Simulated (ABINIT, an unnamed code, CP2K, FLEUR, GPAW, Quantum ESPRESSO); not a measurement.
One structure in several programs: CuGaSe2 (I-42d, 8 atoms in the cell)

Self-consistent single point.

```
CuGaSe2
1.0
   -2.82940     2.82940     5.55794
    2.82940    -2.82940     5.55794
    2.82940     2.82940    -5.55794
Ga Cu Se
2 2 4
Direct
  0.50000   0.50000   0.00000
  0.25000   0.75000   0.50000
  0.00000   0.00000   0.00000
  0.75000   0.25000   0.50000
  0.87500   0.87500   0.50000
  0.12500   0.62500   0.00000
  0.37500   0.37500   0.50000
  0.62500   0.12500   0.00000
```

All programs got the same cell, k-point mesh and kind of occupations (in the unnamed code's words: kpoints.mp_grid.grid = 3 3 3; scf.occupations.method = fermi_dirac; scf.occupations.width = 0.05 eV); potentials, basis and cutoffs are each program's usual ones.

```json
[
 {"code": "GPAW", "model": "PBE, GPAW PAW datasets PBE (gpaw-data 1.0.1)", "pressure (GPa)": "1.85", "largest force (eV/Å)": "0.336", "k-points": "6", "cutoff": "850 eV"},
 {"code": "FLEUR", "model": "PBE, all-electron FLAPW (FLEUR), scalar-relativistic valence", "pressure (GPa)": "–", "largest force (eV/Å)": "0.301", "k-points": "6", "cutoff": "Kmax 3.8 1/bohr"},
 {"code": "unnamed code", "model": "PBE, default PAW files", "pressure (GPa)": "1.25", "largest force (eV/Å)": "0.302", "k-points": "6", "cutoff": "default"},
 {"code": "ABINIT", "model": "PBE, PAW (JTH v2.0 PBE PAW)", "pressure (GPa)": "1.31", "largest force (eV/Å)": "0.300", "k-points": "6", "cutoff": "30 Ha"},
 {"code": "Quantum ESPRESSO", "model": "PBE, PseudoDojo standard norm-conserving (PBE) pseudopotentials", "pressure (GPa)": "1.32", "largest force (eV/Å)": "0.323", "k-points": "6", "cutoff": "95 Ry"},
 {"code": "CP2K", "model": "PBE, GPW, DZVP-MOLOPT-SR-GTH basis, GTH-PBE potentials (GTH_POTENTIALS)", "pressure (GPa)": "2.25", "largest force (eV/Å)": "0.271", "k-points": "14", "cutoff": "grid 600 Ry"}
]
```

A dash marks a value that a program does not give, or that is left out as unsure.

The spread over the programs that give each value: pressure within 1.00 GPa; largest force within 0.065 eV/Å.

The starting cell has typed, rounded lattice constants, without a prior relaxation at this level. Its lattice was rescaled by a random factor within 2.5 % of one. On the unnamed code's run: Spin polarisation is off. A gap is left out here, as mesh or smearing make it unsure.

Question: Why do the programs differ, and what cannot be compared?

Answer: Differences of this kind can come from the potentials, where these differ, and from what each basis and cutoff leave unconverged. The valence holds different numbers of electrons (GPAW 52, FLEUR 112, the unnamed code 128, ABINIT 88, Quantum ESPRESSO 128, CP2K 72). The zero of total energies and Fermi levels follows the potentials and each program's conventions, so they are not compared here. CP2K uses small atom-centred bases, whose incompleteness enters pressures, forces and empty levels differently from a plane-wave cutoff. FLEUR treats all electrons, but the usual bases taken here (sphere radii, linearisation, local orbitals, empty states) were not tested for convergence, so the values are no reference for the others. The unnamed code's pressure is given at a fixed set of plane waves, as the other plane-wave codes print theirs; with its correction for the finite basis it is 1.29 GPa. The programs reduce the same mesh by symmetry to different extents, which changes the work and not the result. Quantum ESPRESSO ran the same crystal turned by 90° about the c axis, and CP2K ran it turned so that the first lattice vector lies along x, so the force vectors of these two cannot be compared component by component with each other's or the other programs' before they are turned back; the sizes of the forces can.

The shared mesh is coarse (it stands for a supercell whose shortest vector is 17 Å), so the values are not converged in it.

Left out of this page: SIESTA (unsound by tests on forces, stress, charge or solver warnings).

Keys are those of the unnamed code.
